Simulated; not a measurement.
Defect migration in spinel MgAl2O4: interstitial F, charge state -1. Calculation: PBE, PAW (plane waves to 420 eV).

56-site cell at the relaxed PBE lattice, the Γ point alone, smearing 0.01 eV, spin-restricted, no finite-size correction. Energies are static. The charge state is imposed; whether it is stable for some Fermi level was not computed. Sites that were not tried may lie lower.

Barriers: single points on a 2×2×2 k-point mesh shifted by half a step at the bands' geometries.

A. a concerted move, in which F travels most; the atom moves 1.05 Å along (0.07, -0.11, 0.00) of the unit cell; the moving atom starts with neighbours 2 Mg at 1.79; 6 O at 2.29 Å and ends with Al at 1.88; Mg at 1.90, Mg at 2.07; O at 2.12, O at 2.17 Å; saddle order not checked.
B. a concerted move, in which F travels most; the atom moves 1.67 Å along (0.14, 0.00, -0.14) of the unit cell; the moving atom starts with neighbours Al at 1.88; Mg at 1.90, Mg at 2.07; O at 2.12, O at 2.17 Å and ends with Al at 1.88; Mg at 1.90, Mg at 2.07; O at 2.12, O at 2.17 Å; the start lies 0.41 eV above the lowest site run; saddle order not checked, on a symmetry element.

A band can be held on a symmetry element, so unchecked saddle points there may be too high.

### Question
Put the candidates in order of forward barrier, lowest first, for PBE, PAW.

### Answer
B (0.18 eV), A (0.47 eV)
